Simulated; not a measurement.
Input and output of a self-consistent single point for the (110) slab of Zn (cut from a parent of space group no. 194; 10 atoms in the cell) (unnamed code).

Method of the run: PBE, harder PAW files (source: dft) (plane waves; the unnamed code).

```yaml
crystal:
  lattice:
    - [4.82833, 0.00000, 0.00000]
    - [0.00000, 4.48654, 0.00000]
    - [0.00000, 0.00000, 21.22870]
  atoms:
    - { symbol: Zn, position: [0.75000, 0.75980, 0.37685] }
    - { symbol: Zn, position: [0.25000, 0.09314, 0.37685] }
    - { symbol: Zn, position: [0.75000, 0.25980, 0.43842] }
    - { symbol: Zn, position: [0.25000, 0.59314, 0.43842] }
    - { symbol: Zn, position: [0.75000, 0.75980, 0.50000] }
    - { symbol: Zn, position: [0.25000, 0.09314, 0.50000] }
    - { symbol: Zn, position: [0.75000, 0.25980, 0.56158] }
    - { symbol: Zn, position: [0.25000, 0.59314, 0.56158] }
    - { symbol: Zn, position: [0.75000, 0.75980, 0.62315] }
    - { symbol: Zn, position: [0.25000, 0.09314, 0.62315] }
```

Reference input (self-consistent single point, DFT, PBE, plane waves, PAW files): basis.ecutwfc = 420 eV; kpoints.mp_grid.grid = 5 5 1; hamiltonian.xc = pbe; hamiltonian.pseudopotentials = {kind: paw} (the program's default PAW files); scf.occupations.method = cold; scf.occupations.width = 0.1 eV. This run's input differs from it in these lines:

Unnamed-code input:
```diff
@@ -16,4 +16,2 @@
     - { symbol: Zn, position: [0.25000000, 0.09313700, 0.62315200] }
-basis:
-  ecutwfc: 420.0
 kpoints:
@@ -22,3 +20,3 @@
   xc: pbe
-  pseudopotentials: { paw: { folder: ./paw }, kind: paw }
+  pseudopotentials: { kind: paw, source: dft }
 scf:
```

Output (repeated stretches shortened):

```
SCF iter   1: F=—  HF=-74829.632279 eV  |F-HF|=—  |Δ(HF+E_count)|=         —  Δρ=3.10e-2  dr2=4.00e0  ethr=1.93e-3  ⟨swp⟩=2.7  Hψ=6595  notcnv=0
all-band conjugate gradients solve this SCF's bands
preconditioner: auto → LDOS
SCF iter   2: F=—  HF=-74830.570074 eV  |F-HF|=—  |Δ(HF+E_count)|=   9.38e-1  S|Δr|=    0.00e0  Δρ=5.37e-2  dr2=5.57e0  ethr=1.93e-3  ⟨swp⟩=4.7  Hψ=2415  notcnv=0
   [... lines left out ...]
SCF iter   8: F=—  HF=-74828.574831 eV  |F-HF|=—  |Δ(HF+E_count)|=   1.38e-4  S|Δr|=    0.00e0  Δρ=1.09e-4  dr2=4.25e-5  ethr=3.56e-7  ⟨swp⟩=2.0  Hψ=1519  notcnv=0  defer=120
SCF iter   9: F=—  HF=-74828.574526 eV  |F-HF|=—  |Δ(HF+E_count)|=   3.06e-4  S|Δr|=    0.00e0  Δρ=3.59e-5  dr2=3.08e-6  ethr=2.13e-8  ⟨swp⟩=3.2  Hψ=2376  notcnv=0  defer=120
SCF iter  10: F=-74828.574526 eV  HF=-74828.574526 eV  |F-HF|=1.15e-7  |Δ(HF+E_count)|=   2.32e-7  S|Δr|=    0.00e0  Δρ=3.73e-6  dr2=4.62e-8  ethr=5.00e-11  ⟨swp⟩=12.9  Hψ=6602  notcnv=0
SCF 1 converged in 10 iterations: F = -74828.574526 eV  dr2 = 4.62e-8
Stability not checked (fill_not_monotonic)
Free energy (F): -74828.574526 eV
Internal energy: -74828.573095 eV  (E = F + TS)
E sigma→0 (E₀):  -74828.574049 eV
Entropy (-TS):   -0.001431 eV (-0.143 meV/atom)
Fermi energy:    1.693832 eV
--- Forces (eV/Å), atoms counted from 1 ---
  atom   1  Zn     0.00000000     0.26416282    -0.18555930
  atom   2  Zn    -0.00000000    -0.26416282    -0.18555930
  atom   3  Zn    -0.00000000     0.21323773    -0.64527846
  atom   4  Zn    -0.00000000    -0.21323773    -0.64527846
   [... lines left out ...]
  atom  10  Zn    -0.00000000    -0.26416282     0.18555930
--- Stress (GPa, compression-positive) ---
       -1.365558       0.000000       0.000000
        0.000000       0.673007       0.000000
        0.000000       0.000000       1.851864
  P = ⅓ Tr σ = 0.3864 GPa (3.864 kbar)
  The stress holds the Pulay correction. Without it, at fixed plane waves, as pw.x and ABINIT print it: P = 0.3858 GPa
```

The run converged in 10 iterations. Against the reference run the largest force moves little (0.679 to 0.680 eV/Å). The full log also holds: “WARN basis.ecutwfc = 660 eV, the default”.

The starting cell comes from a database of computed structures (which also holds hypothetical and non-ambient phases and stackings), without a prior relaxation at this level. The slab is cut from that crystal, and its faces are unrelaxed. Its lattice was rescaled in the plane by a random factor within 2.5 % of one.

Cost on one core of a shared machine: roughly 50 s.
